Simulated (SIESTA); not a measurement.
A self-consistent single point of CaS (Fm-3m, 2 atoms in the cell) with SIESTA.

Level of theory: GGA PBEsol, numerical atomic orbitals DZP, PseudoDojo PBEsol standard norm-conserving potentials (rewritten from UPF to PSML) run with SIESTA 5.4.2.

The change in words: lattice scaled by 0.98. Reference geometry:
```
CELL_PARAMETERS angstrom
      0.00000     2.85237     2.85237
      2.85237     0.00000     2.85237
      2.85237     2.85237     0.00000
ATOMIC_POSITIONS crystal
  Ca 0.00000 0.00000 0.00000
  S  0.50000 0.50000 0.50000
```

Reference input (self-consistent single point, DFT, GGA PBEsol, numerical atomic orbitals DZP, PseudoDojo PBEsol standard norm-conserving potentials (rewritten from UPF to PSML)): XC.functional = GGA; XC.authors = PBEsol; potentials = PseudoDojo PBEsol standard; PAO.BasisSize = DZP; PAO.EnergyShift = 0.01 Ry; MeshCutoff = 300 Ry; kgrid.MonkhorstPack = 8 8 8; OccupationFunction = FD; ElectronicTemperature = 10 K; MaxSCFIterations = 150; SCF.Mixer.Method = Broyden; SCF.Mixer.Weight = 0.2. This run's input differs from it in these lines:

```diff
@@ -12,5 +12,5 @@
 %block LatticeVectors
-     0.000000000    2.852375000    2.852375000
-     2.852375000    0.000000000    2.852375000
-     2.852375000    2.852375000    0.000000000
+     0.000000000    2.795328000    2.795328000
+     2.795328000    0.000000000    2.795328000
+     2.795328000    2.795328000    0.000000000
 %endblock LatticeVectors
@@ -19,3 +19,3 @@
      0.000000000    0.000000000    0.000000000  1
-     2.852375000    2.852375000    2.852375000  2
+     2.795328000    2.795328000    2.795328000  2
 %endblock AtomicCoordinatesAndAtomicSpecies
```

Output, abridged:

```
        iscf     Eharris(eV)        E_KS(eV)     FreeEng(eV)     dDmax    Ef(eV) dHmax(eV)
   scf:    1    -1349.531360    -1353.154902    -1353.154902  1.255895 -3.375780  3.062287
   scf:    2    -1353.493405    -1353.334470    -1353.334470  0.044863 -3.901125  2.124421
   scf:    3    -1353.502465    -1353.444787    -1353.444787  0.079002 -4.871378  0.462695
   scf:    4    -1353.451045    -1353.448187    -1353.448187  0.017112 -5.137218  0.112112
   scf:    5    -1353.448515    -1353.448370    -1353.448370  0.005235 -5.219791  0.007090
   scf:    6    -1353.448373    -1353.448371    -1353.448371  0.000277 -5.219976  0.005264
   scf:    7    -1353.448373    -1353.448372    -1353.448372  0.000232 -5.219562  0.003533
   scf:    8    -1353.448373    -1353.448373    -1353.448373  0.000276 -5.220163  0.002290
   scf:    9    -1353.448373    -1353.448373    -1353.448373  0.000126 -5.220090  0.001448
   scf:   10    -1353.448373    -1353.448373    -1353.448373  0.000099 -5.219999  0.000910
SCF Convergence by DM+H criterion
max |DM_out - DM_in|         :     0.0000986772
max |H_out - H_in|      (eV) :     0.0009101463
SCF cycle converged after 10 iterations

Using DM_out to compute the final energy and forces

siesta: E_KS(eV) =            -1353.4484

siesta: E_KS - E_eggbox =     -1353.4484

siesta: Atomic forces (eV/Ang):
     1    0.000000    0.000000   -0.000000
     2   -0.000000    0.000000    0.000000
   Tot    0.000000    0.000000   -0.000000
   Max    0.000000
   Res    0.000000    sqrt( Sum f_i^2 / 3N )
   Max    0.000000    constrained

Stress tensor Voigt[x,y,z,yz,xz,xy] (kbar):      -90.87      -90.87      -90.87       -0.03       -0.03       -0.03
(Free)E + p*V (eV/cell)    -1350.9707
Target enthalpy (eV/cell)    -1353.4484

siesta: Program's energy decomposition (eV):
siesta: FreeEng =     -1353.448373

   [... lines left out ...]
siesta: Cell volume =         43.684596 Ang**3
siesta:          90.87076762         90.87076762  kBar
   [... lines left out ...]
               3s      3s      3py     3pz     3px     3py     3pz     3px
               3Pdxy   3Pdyz   3Pdz2   3Pdxz   3Pdx2-y2
   2  6.567   1.537   0.116   1.773   1.773   1.773  -0.149  -0.149  -0.149
              0.007   0.007   0.012   0.007   0.012

mulliken: Qtot =       16.000

Mulliken Atomic Populations:
Atom #   charge [q] valence [e]  Species
     1     0.567483    9.432517  Ca
     2    -0.567483    6.567483  S
 Total     0.000000
```

The run converged in 10 iterations. Against the reference run the free energy goes up by 53.0 meV/atom, the pressure goes from 3.71 to 9.09 GPa and the gap on the mesh goes from 3.722 to 4.124 eV.

The starting cell comes from a database of computed structures (which also holds hypothetical and non-ambient phases and stackings), without a prior relaxation at this level. For this run, on top of that: lattice scaled by 0.98. Values carry the incompleteness of an atom-centred basis. The Ca basis here has no 3d orbitals, which in CaS make up much of the lowest conduction bands. The gap therefore comes out too high, and its rise on compression can't be taken as the behaviour of CaS or of PBEsol. The pressures and the energy change also carry this lack and may differ strongly in a fuller basis. With a pressure of about 9 GPa the cell is away from its equilibrium volume at this level.
